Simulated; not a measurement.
AgI, thickness series

Base system: AgI in the wurtzite structure (space group P6_3mc, No. 186; a = 4.6506 Å, c = 7.5968 Å). Axes: x lies along a and z along c of the hexagonal cell.

Free-standing slabs (4 atom(s) a layer) normal to the y axis with 15 Å of vacuum; in-plane cell held at bulk.

All numbers come from Kohn–Sham DFT with the r2SCAN functional, run with PAW and 500 eV plane waves, no SOC.

```csv
number of layers,band gap (eV)
1,2.49
2,?
3,2.11
4,2.04
```

Task: Fit E_g(N) = E_bulk + A N^(−s) with E_bulk = 1.86 eV, fitted as a line in log–log form to the rows shown and predict the withheld row.

Result: Least squares on the printed values gives A = 0.64 eV, s = 0.89 (largest residual 0.01 eV); this predicts 2.20 eV, and the run gives 2.23 eV, 0.03 higher.

Spin-orbit coupling, missing from the scalar runs, can matter with I. Stability against distortions was not tested.
